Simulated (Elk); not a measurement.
## Elk run on TiAl (P1, 2 atoms in the cell): self-consistent single point

Method of the run: PBE, all-electron FP-LAPW, Elk's shipped species files, APW+lo basis with extra local orbitals (Elk 10.2.4).

The input file:

```
tasks
  0

xctype
  20

rgkmax
  7.5

gmaxvr
  14.0

nxlo
  2

lorbcnd
  .true.

lmaxi
  3

swidth
  0.00499791

maxscl
  100

avec
    5.3479249327    0.0000000000    0.0000000000
    0.0000000000    5.3479249327    0.0000000000
    0.0000000000    0.0000000000    7.6911853272

sppath
  './'

atoms
  2
  'Ti.in'
  1
  0.0037170000  -0.0153700000  0.0118520000    0.0 0.0 0.0
  'Al.in'
  1
  0.4962830000  0.5153700000  0.4881480000    0.0 0.0 0.0

ngridk
  8 8 6
```

Log, with long lists cut:

```
│ Elk code version 10.2.4 │

All units are atomic (Hartree, Bohr, etc.)

│ Ground-state run starting from atomic densities │

Lattice vectors :
   5.347924933       0.000000000       0.000000000
   0.000000000       5.347924933       0.000000000
   0.000000000       0.000000000       7.691185327

Unit cell volume      :    219.9702161
Brillouin zone volume :    1.127653634

Muffin-tin inner radius fraction :   0.1000000000E-01

Nuclei treated as point charges

Species :    1 (Ti)
 parameters loaded from : Ti.in
 name : titanium
 nuclear charge    :   -22.00000000
 electronic charge :    22.00000000
 atomic mass :    87256.20310
 muffin-tin radius :    2.400000000
 number of radial points in muffin-tin :    497
 atomic positions (lattice), magnetic fields (Cartesian) :
   1 :   0.00000000  0.00000000  0.00000000    0.00000000  0.00000000  0.00000000

Species :    2 (Al)
 parameters loaded from : Al.in
 name : aluminium
 nuclear charge    :   -13.00000000
 electronic charge :    13.00000000
 atomic mass :    49184.33492
 muffin-tin radius :    2.200000000
 number of radial points in muffin-tin :    397
 atomic positions (lattice), magnetic fields (Cartesian) :
   1 :   0.49256600  0.53074000  0.47629600    0.00000000  0.00000000  0.00000000

Total number of atoms per unit cell :    2

Spin treatment :
 spin-unpolarised

Number of Bravais lattice symmetries :   16
Number of crystal symmetries         :    1
Crystal has no inversion symmetry
Complex Hermitian eigensolver will be used

k-point grid :      8     8     6
k-point offset :    0.000000000       0.000000000       0.000000000
k-point set is reduced with full crystal symmetry group
Total number of k-points :      384

Muffin-tin radius times maximum |G+k| :    7.500000000
 using average radius
Maximum |G+k| for APW functions       :    3.260869565
Maximum (1/2)|G+k|²                   :    5.316635161
Maximum |G| for potential and density :    14.00000000
 potential will be trimmed for |G| > 2 gkmax
Constant for pseudocharge density :    8
Radial integration step length :    4

G-vector grid sizes :     24    24    35
Number of G-vectors :    10135

Maximum angular momentum used for
 APW functions                      :    8
 outer part of muffin-tin           :    6
 inner part of muffin-tin           :    3

Total nuclear charge    :   -35.00000000
Total core charge       :    14.00000000
Total valence charge    :    21.00000000
Total excess charge     :    0.000000000
Total electronic charge :    35.00000000

Effective Wigner radius, rₛ :    1.144816137

Number of empty states         :    8
Total number of valence states :   19
Total number of core states    :   14

Conduction state local-orbitals added automatically
Total number of local-orbitals :  146

Exchange-correlation functional :     20     0     0
 Perdew-Burke-Ernzerhof, Phys. Rev. Lett. 77, 3865 (1996)
 gradient requirement :    1
 generalised gradient approximation (GGA)

Smearing type :    3
 Fermi-Dirac
Smearing width :   0.4997910000E-02
Effective electronic temperature (K) :    1578.215154

Mixing type :    3
 Broyden mixing, J. Phys. A: Math. Gen. 17, L317 (1984)

Kohn-Sham potential initialised from atomic data

│ Self-consistent loop started │
│ Loop number : 1 │
 total energy                :     -1096.83560932
│ Loop number : 2 │
 total energy                :     -1096.87886082
RMS change in Kohn-Sham potential (target) :   0.5194090709     (  0.1000000000E-05)
Absolute change in total energy (target)   :   0.4325150380E-01 (  0.1000000000E-03)
│ Loop number : 3 │
 total energy                :     -1096.56169417
RMS change in Kohn-Sham potential (target) :   0.4536820639     (  0.1000000000E-05)
Absolute change in total energy (target)   :   0.3063537798     (  0.1000000000E-03)
│ Loop number : 4 │
 total energy                :     -1097.19485988
RMS change in Kohn-Sham potential (target) :   0.1757187945     (  0.1000000000E-05)
Absolute change in total energy (target)   :   0.5565772653     (  0.1000000000E-03)
│ Loop number : 5 │
 total energy                :     -1096.80548248
RMS change in Kohn-Sham potential (target) :   0.5833607442E-01 (  0.1000000000E-05)
Absolute change in total energy (target)   :   0.2502330821     (  0.1000000000E-03)
│ Loop number : 6 │
 total energy                :     -1096.78364651
RMS change in Kohn-Sham potential (target) :   0.1409531265E-01 (  0.1000000000E-05)
Absolute change in total energy (target)   :   0.8439424575E-01 (  0.1000000000E-03)
│ Loop number : 7 │
 total energy                :     -1096.74791989
RMS change in Kohn-Sham potential (target) :   0.1308831919E-02 (  0.1000000000E-05)
Absolute change in total energy (target)   :   0.5682518040E-01 (  0.1000000000E-03)
│ Loop number : 8 │
 total energy                :     -1096.74982292
RMS change in Kohn-Sham potential (target) :   0.5692608720E-03 (  0.1000000000E-05)
Absolute change in total energy (target)   :   0.1230325735E-01 (  0.1000000000E-03)
│ Loop number : 9 │
 total energy                :     -1096.75215660
RMS change in Kohn-Sham potential (target) :   0.2044202824E-04 (  0.1000000000E-05)
Absolute change in total energy (target)   :   0.7421403293E-03 (  0.1000000000E-03)
│ Loop number : 10 │
 total energy                :     -1096.75318074
RMS change in Kohn-Sham potential (target) :   0.2779181677E-04 (  0.1000000000E-05)
Absolute change in total energy (target)   :   0.8386063646E-03 (  0.1000000000E-03)
│ Loop number : 11 │
 total energy                :     -1096.75292407
RMS change in Kohn-Sham potential (target) :   0.1585969382E-04 (  0.1000000000E-05)
Absolute change in total energy (target)   :   0.4701641660E-04 (  0.1000000000E-03)
│ Loop number : 12 │
 total energy                :     -1096.75279820
RMS change in Kohn-Sham potential (target) :   0.7278214796E-05 (  0.1000000000E-05)
Absolute change in total energy (target)   :   0.1376219277E-03 (  0.1000000000E-03)
│ Loop number : 13 │
 total energy                :     -1096.75262621
RMS change in Kohn-Sham potential (target) :   0.5100211005E-06 (  0.1000000000E-05)
Absolute change in total energy (target)   :   0.2064037635E-03 (  0.1000000000E-03)
│ Loop number : 14 │
 total energy                :     -1096.75261798
RMS change in Kohn-Sham potential (target) :   0.2364911924E-06 (  0.1000000000E-05)
Absolute change in total energy (target)   :   0.5982186167E-04 (  0.1000000000E-03)
Convergence targets achieved

│ Loop number : 15 │

Energies :
 Fermi                       :     0.285866059477
 sum of eigenvalues          :     -627.465008813
 electron kinetic            :      1105.13727557
 core electron kinetic       :      974.131287297
 Coulomb                     :     -2140.95132803
 Coulomb potential           :     -1653.80299255
 nuclear-nuclear             :     -155.837599106
 electron-nuclear            :     -2316.42446531
 Hartree                     :      331.310736380
 Madelung                    :     -1314.04983176
 xc potential                :     -78.7992918389
 exchange                    :     -59.4798213356
 correlation                 :     -1.45470686596
 electron entropic           :    -0.403230615526E-02
 total energy                :     -1096.75261297

Density of states at Fermi energy :    49.94443048
 (states/Hartree/unit cell)

Estimated indirect band gap :   0.5837639861E-03
 from k-point    170 to k-point    354
Estimated direct band gap   :   0.9106094578E-02
 at k-point     36

Charges :
 core                        :    14.00000000
 valence                     :    21.00000000
 interstitial                :    3.321607299
 muffin-tins (core leakage)
  species :    1 (Ti)
   atom    1                 :    20.38883451     (  0.5665103942E-09)
  species :    2 (Al)
   atom    1                 :    11.28955819     (  0.4784581729E-03)
 total in muffin-tins        :    31.67839270
 total calculated charge     :    34.99520965
 total charge                :    35.00000000
 error                       :   0.4790349855E-02

│ Self-consistent loop stopped │
```

The run converged in 15 iterations. The count includes the last loop, which Elk runs after its targets are met.

The starting cell has typed, rounded lattice constants, without a prior relaxation at this level. Its atoms were displaced at random from the sites of space group no. 123. Spin polarisation is off. Values depend on the basis (sphere radii, cutoffs, local orbitals), which need not be converged. The log's line on a gap gives a spacing of levels on this mesh, which the program prints for metals too.

Cost on one core of a shared machine: roughly 3 min.
